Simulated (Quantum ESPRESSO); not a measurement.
Quantum ESPRESSO run on Te₄O₉ (R-3, 26 atoms in the cell): self-consistent single point.

Method of the run: PBEsol, PseudoDojo fully relativistic norm-conserving (PBESOL) pseudopotentials (plane waves; Quantum ESPRESSO).

```yaml
crystal:
  lattice:
    - [4.67162, -2.69716, 4.91868]
    - [0.00000, 5.39432, 4.91868]
    - [-4.67162, -2.69716, 4.91868]
  atoms:
    - { symbol: Te, position: [0.18296, 0.18296, 0.18296] }
    - { symbol: Te, position: [0.81704, 0.81704, 0.81704] }
    - { symbol: Te, position: [0.29346, 0.84273, 0.60039] }
    - { symbol: Te, position: [0.70654, 0.15727, 0.39961] }
    - { symbol: Te, position: [0.60039, 0.29346, 0.84273] }
    - { symbol: Te, position: [0.39961, 0.70654, 0.15727] }
    - { symbol: Te, position: [0.84273, 0.60039, 0.29346] }
    - { symbol: Te, position: [0.15727, 0.39961, 0.70654] }
    - { symbol: O, position: [0.95513, 0.07072, 0.28077] }
    - { symbol: O, position: [0.04487, 0.92928, 0.71923] }
    - { symbol: O, position: [0.28077, 0.95513, 0.07072] }
    - { symbol: O, position: [0.71923, 0.04487, 0.92928] }
    - { symbol: O, position: [0.07072, 0.28077, 0.95513] }
    - { symbol: O, position: [0.92928, 0.71923, 0.04487] }
    - { symbol: O, position: [0.91556, 0.58622, 0.72371] }
    - { symbol: O, position: [0.08444, 0.41378, 0.27629] }
    - { symbol: O, position: [0.72371, 0.91556, 0.58622] }
    - { symbol: O, position: [0.27629, 0.08444, 0.41378] }
    - { symbol: O, position: [0.58622, 0.72371, 0.91556] }
    - { symbol: O, position: [0.41378, 0.27629, 0.08444] }
    - { symbol: O, position: [0.77300, 0.28586, 0.57623] }
    - { symbol: O, position: [0.22700, 0.71414, 0.42377] }
    - { symbol: O, position: [0.57623, 0.77300, 0.28586] }
    - { symbol: O, position: [0.42377, 0.22700, 0.71414] }
    - { symbol: O, position: [0.28586, 0.57623, 0.77300] }
    - { symbol: O, position: [0.71414, 0.42377, 0.22700] }
```

Reference input (self-consistent single point, DFT, PBEsol, plane waves, GBRV 1.5 ultrasoft (PBESOL) pseudopotentials): ecutwfc = 40 Ry; ecutrho = 200 Ry; occupations = smearing; smearing = fermi-dirac; degauss = 0.00147 Ry; potentials = {Te: te_pbesol_v1.uspp.F.UPF, O: o_pbesol_v1.2.uspp.F.UPF}; K_POINTS = automatic 4 4 4 0 0 0; conv_thr = 1e-08 Ry; mixing_beta = 0.7. This run's input differs from it in these lines:

```diff
@@ -14,4 +14,3 @@
  ntyp = 2,
- ecutwfc = 40,
- ecutrho = 200,
+ ecutwfc = 85,
  occupations = 'smearing',
@@ -25,4 +24,4 @@
 ATOMIC_SPECIES
-Te   127.6000  te_pbesol_v1.uspp.F.UPF
-O     15.9990  o_pbesol_v1.2.uspp.F.UPF
+Te   127.6000  Te.upf
+O     15.9990  O.upf
 ATOMIC_POSITIONS crystal
```

The program printed (abridged):

```
     Self-consistent Calculation

     iteration #  1     ecut=    85.00 Ry     beta= 0.70

     total energy              =   -2261.40021212 Ry
     estimated scf accuracy    <       7.85551189 Ry

     iteration #  2     ecut=    85.00 Ry     beta= 0.70

     total energy              =   -2263.35704623 Ry
     estimated scf accuracy    <       9.47966826 Ry

     iteration #  3     ecut=    85.00 Ry     beta= 0.70

     total energy              =   -2265.14502673 Ry
     estimated scf accuracy    <       0.10190440 Ry

   [... 7 blocks of this kind left out ...]

     iteration # 11     ecut=    85.00 Ry     beta= 0.70

     total energy              =   -2265.18559094 Ry
     estimated scf accuracy    <       0.00000006 Ry

     iteration # 12     ecut=    85.00 Ry     beta= 0.70
     End of self-consistent calculation

   [... 15 lines left out ...]

   [... 15 lines left out ...]

     the Fermi energy is     7.9274 ev

!    total energy              =   -2265.18559096 Ry
     estimated scf accuracy    <          8.8E-09 Ry
     smearing contrib. (-TS)   =      -0.00000000 Ry
     internal energy E=F+TS    =   -2265.18559096 Ry

     convergence has been achieved in  12 iterations

     Forces acting on atoms (cartesian axes, Ry/au):

     atom    1 type  1   force =     0.00000000    0.00000000   -0.00692371
     atom    2 type  1   force =     0.00000000    0.00000000    0.00692371
     atom    3 type  1   force =     0.00509603   -0.00746332    0.00618676
     atom    4 type  1   force =    -0.00509603    0.00746332   -0.00618676
   [... lines left out ...]

     Total force =     0.062826     Total SCF correction =     0.000508

          total   stress  (Ry/bohr**3)                   (kbar)     P=       19.84
   0.00012223  -0.00000000   0.00000000           17.98       -0.00        0.00
   0.00000000   0.00012223   0.00000000            0.00       17.98        0.00
   0.00000000   0.00000000   0.00016022            0.00        0.00       23.57

   JOB DONE.
```

The run converged in 12 iterations. Against the reference run the pressure goes from 13.18 to 1.98 GPa, the largest force goes from 2.077 to 0.400 eV/Å and the gap on the mesh goes from 2.296 to 2.413 eV. The structure and functional are the same, so these shifts are numerical: they come from the potentials and cutoffs, which change together. The reference's Te potential has 6 valence electrons, with the 4d shell in the core, and this run's has 16.

The starting cell comes from a database of computed structures (which also holds hypothetical and non-ambient phases and stackings), without a prior relaxation at this level. Spin-orbit coupling is off.

Cost on one core of a shared machine: roughly 50 min.
